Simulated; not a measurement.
A periodic model of amorphous Ti₄₈O₉₆:

```
TiO2
1.0
   12.21142     0.14178    -0.11058
    0.14178    12.15465    -0.18849
   -0.11058    -0.18849    12.57540
Ti O
48 96
Direct
  0.49770   0.22948   0.01812
  0.47257   0.89241   0.02393
  0.10895   0.43716   0.10213
  0.37986   0.83652   0.62072
  0.91145   0.33744   0.05225
  0.18723   0.15796   0.52375
  0.10270   0.26862   0.25993
  0.73958   0.96964   0.02061
  0.64869   0.95881   0.65211
  0.66069   0.26324   0.47722
  0.47648   0.90842   0.30414
  0.30350   0.20642   0.82550
  0.39879   0.55831   0.59270
  0.27752   0.62845   0.17515
  0.20328   0.42953   0.60067
  0.26175   0.08740   0.06599
  0.14205   0.69893   0.98470
  0.05789   0.94434   0.03018
  0.70586   0.53099   0.93567
  0.19676   0.89183   0.26895
  0.86000   0.32323   0.81865
  0.89028   0.71983   0.06917
  0.96660   0.73464   0.34877
  0.73295   0.70464   0.71940
  0.60891   0.10559   0.24786
  0.88601   0.97063   0.78872
  0.99061   0.06634   0.39345
  0.34535   0.16808   0.33231
  0.72953   0.54234   0.53938
  0.18023   0.91333   0.79423
  0.95672   0.46950   0.40347
  0.76778   0.94049   0.39795
  0.44767   0.10659   0.59445
  0.89327   0.12447   0.60160
  0.38639   0.45764   0.36703
  0.61808   0.19174   0.81948
  0.46988   0.42614   0.80798
  0.97397   0.41867   0.64472
  0.56181   0.63345   0.35381
  0.78652   0.55321   0.19821
  0.06323   0.13501   0.86263
  0.87696   0.10675   0.18210
  0.43345   0.63524   0.98782
  0.13305   0.89346   0.53899
  0.56270   0.48811   0.14388
  0.18759   0.41944   0.87943
  0.00905   0.55971   0.83903
  0.96285   0.74877   0.64154
  0.79666   0.60502   0.04849
  0.28703   0.69263   0.02547
  0.84771   0.04658   0.31764
  0.92907   0.00852   0.08028
  0.68329   0.93662   0.51606
  0.34940   0.97673   0.01179
  0.05476   0.28668   0.10197
  0.84393   0.24335   0.13714
  0.89403   0.68339   0.21058
  0.89324   0.47057   0.76461
  0.51834   0.48203   0.28787
  0.59812   0.95312   0.98478
  0.47328   0.76795   0.94278
  0.94076   0.23006   0.90732
  0.57970   0.07822   0.72731
  0.65783   0.21438   0.33502
  0.16074   0.58642   0.87769
  0.83147   0.81224   0.37472
  0.48736   0.26783   0.84445
  0.66242   0.41039   0.50129
  0.27656   0.15906   0.19259
  0.42343   0.59011   0.13234
  0.40192   0.54107   0.87927
  0.18979   0.20425   0.37490
  0.06325   0.81290   0.28818
  0.26715   0.76220   0.23412
  0.31312   0.86847   0.74643
  0.00035   0.33806   0.33736
  0.08421   0.86117   0.68461
  0.34695   0.18527   0.97094
  0.43980   0.70435   0.62884
  0.32482   0.94598   0.32454
  0.73717   0.26034   0.76959
  0.89910   0.00300   0.49985
  0.16489   0.83722   0.91837
  0.34167   0.12594   0.48710
  0.13554   0.59743   0.11273
  0.94373   0.46182   0.12619
  0.51862   0.15162   0.13584
  0.70538   0.43775   0.13619
  0.01698   0.78594   0.50485
  0.02225   0.59578   0.37612
  0.50359   0.77492   0.36218
  0.97328   0.66014   0.93994
  0.07559   0.44031   0.52600
  0.15460   0.25683   0.85492
  0.31834   0.43580   0.50065
  0.26349   0.82426   0.52481
  0.54929   0.20163   0.54730
  0.47296   0.45524   0.66938
  0.93257   0.28323   0.67652
  0.87438   0.47097   0.53508
  0.01858   0.16538   0.50342
  0.01470   0.12950   0.25648
  0.26444   0.56147   0.65097
  0.17375   0.02870   0.59583
  0.79440   0.83331   0.04832
  0.45895   0.57140   0.45231
  0.39638   0.30113   0.33575
  0.20308   0.06360   0.81409
  0.11263   0.97358   0.40168
  0.50105   0.36814   0.06793
  0.47736   0.95208   0.59088
  0.64617   0.83101   0.71898
  0.65194   0.62157   0.22810
  0.03688   0.43286   0.93190
  0.78413   0.20177   0.53400
  0.03343   0.80102   0.06686
  0.48297   0.87016   0.16588
  0.31110   0.35963   0.80073
  0.63860   0.96023   0.30822
  0.29501   0.54380   0.29443
  0.67711   0.63642   0.44156
  0.79311   0.00986   0.89199
  0.82958   0.67980   0.60301
  0.79132   0.02705   0.67762
  0.17296   0.96124   0.14068
  0.63064   0.17271   0.95920
  0.74387   0.64022   0.84842
  0.72676   0.06000   0.14467
  0.58220   0.57673   0.01584
  0.97759   0.08787   0.73216
  0.01993   0.63498   0.70787
  0.47494   0.07657   0.31903
  0.23345   0.41654   0.01439
  0.10448   0.43591   0.72878
  0.36784   0.14479   0.70700
  0.20567   0.27168   0.61091
  0.01529   0.97443   0.88275
  0.17240   0.39487   0.22550
  0.80883   0.40059   0.94201
  0.61191   0.44903   0.84817
  0.83085   0.49832   0.32731
  0.12365   0.09619   0.00296
  0.65735   0.59059   0.65668
  0.87481   0.82304   0.74840
```

Methods: PBE, scalar-relativistic without spin-orbit coupling; r2SCAN, scalar-relativistic without spin-orbit coupling. Neutral PBE cell, which sets geometry, pressure and energy: sampling: a 2×2×2 Γ-centred mesh; Fermi-Dirac width 0.02 eV; no spin polarisation.

Preparation: random packing, a CHGNet melt and quench, and a DFT relaxation. O atoms were pushed apart during the dynamics, to hinder bonds among them. The hot cell started wider than the set density and was brought back towards it in steps. It is the lowest in DFT energy of 4 quenches. It is a model cell: composition and starting density were chosen by hand, and all elements were melted together. No dispersion term was used. Cooling ran many orders faster than in experiment, which tends to leave more defects and strain. A cell of this size samples the disorder only roughly. The volume was held where the preparation left it and the shape relaxed.

**Question.** Give the pressure, the energy against reference phases and the spacing of the highest filled and lowest empty levels.

**Answer.** 
```yaml
Pressure on a 2×2×2 Γ-centred mesh: 2.08 GPa
Largest force and stress component on that mesh (the relaxation ran on the zone centre alone): 0.03 eV/Å and 2.1 GPa
Energy relative to anatase TiO2 (lowest mix at this level among the phases computed, not always the ambient ones): 0.112 eV/atom
Gap between localised states on a 2×2×2 Γ-centred mesh (PBE): 2.59 eV
Gap between localised states at the zone centre (PBE): 2.65 eV
Gap between localised states at the zone centre (r2SCAN): 2.98 eV
Distance between the nearest levels spread over more than a fifth of the atoms or a third of the atoms of their main element (six at least) (PBE, zone centre): 3.00 eV
```

**Question.** At PBE and the zone centre, how localised are the states just below and above the Fermi level (participation number: the atoms over which a state spreads)?

**Answer.** The highest filled state is spread over 6.3 atoms' worth, largest on O86, with weights by element (charge in smoothed Voronoi cells) O 0.93, Ti 0.07. The lowest empty state is spread over 11.0 atoms' worth, largest on Ti41, with weights by element (charge in smoothed Voronoi cells) Ti 0.81, O 0.19.

At PBE the levels at both edges of the gap are localised (band-tail or defect states), and the nearest spread-out levels lie 3.0 eV apart at the zone centre.

Neighbours within Ti-Ti 3.12 Å, Ti-O 2.54 Å, O-O 1.58 Å count as bonded. Two cations that share two anions don't count as bonded, nor two that share one unless they lie closer than Ti-Ti 3.04 Å.

Added carriers, by PBE, scalar-relativistic without spin-orbit coupling on the zone centre alone. Charged cells keep the cell fixed and stand in a uniform background, with no image correction, at a width of 0.01 eV; where the count is odd the moment is locked at 1 μB, unless the neutral cell bore moments. Each starts from the undistorted neutral geometry alone. PBE's self-interaction favours spread-out carriers, so it can miss traps that a hybrid finds.

**Question.** What happens at PBE when the cell takes an extra electron and the atoms relax?

**Answer.** Relaxation lowers the charged cell by 0.10 eV. The largest moves are Ti18 0.10 Å, O51 0.09 Å, O54 0.08 Å, O74 0.08 Å. The level that holds the added charge spreads over 9.8 atoms' worth, most on Ti18 (weight 0.27): a partly localised carrier. No bond crosses its cut-off with a change of over 0.15 Å (metal-metal contacts aside). Made neutral again at that geometry, the cell lies +0.22 eV from the neutral start.

**Question.** What happens at PBE when the cell takes a hole and the atoms relax?

**Answer.** Relaxation lowers the charged cell by 0.29 eV. The largest moves are O49 0.19 Å, Ti5 0.19 Å, O56 0.14 Å, O55 0.10 Å. The level that was emptied spreads over 3.8 atoms' worth, most on O86 (weight 0.43): a localised (trapped) carrier, which neighbours of that atom can share. No bond crosses its cut-off with a change of over 0.15 Å (metal-metal contacts aside). Made neutral again at that geometry, the cell lies +0.72 eV from the neutral start.
